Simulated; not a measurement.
Mg$_{2}$Ge under load (space group Fm-3m), the program with r2SCAN with spin-orbit coupling, rigid bands. Condition of this run: hydrostatic pressure 5 GPa (the target of the relaxation). Band gap 0.31 eV, N_c = 1.09e19 cm⁻³ and N_v = 2.14e19 cm⁻³ at 300 K, conductivity masses of 0.254 mₑ (electrons) and 0.455 mₑ (holes). Take k_BT = 0.02585 eV.

Task: What built-in voltage has an abrupt junction with N_A = 1e17 and N_D = 1e17 cm⁻³, all dopants ionised?

Result: V_bi = E_g/e − (k_BT/e) ln(N_c N_v/(N_A N_D)) = 0.31 − 0.02585 × 10.06 = 0.05 V, for the computed gap.

Task: What thermal injection velocity √(2k_BT/πm) limits a ballistic channel?

Result: 1.07e7 cm/s for electrons and 7.98e6 cm/s for holes, a ratio of √(m_h/m_e) = 1.34, for dilute carriers.

Task: Find the intrinsic carrier density and the intrinsic Fermi level.

Result: n_i = √(N_c N_v) exp(−E_g/2k_BT) = 1.53e19 × exp(−6.00) = 3.8e16 cm⁻³. The level lies (k_BT/2) ln(N_v/N_c) = 9 meV from mid-gap (positive towards the conduction band). Each 0.1 eV added to the gap lowers n_i by a factor of 6.9.

Rigid bands with the computed gap; masses take one relaxation time for all states.
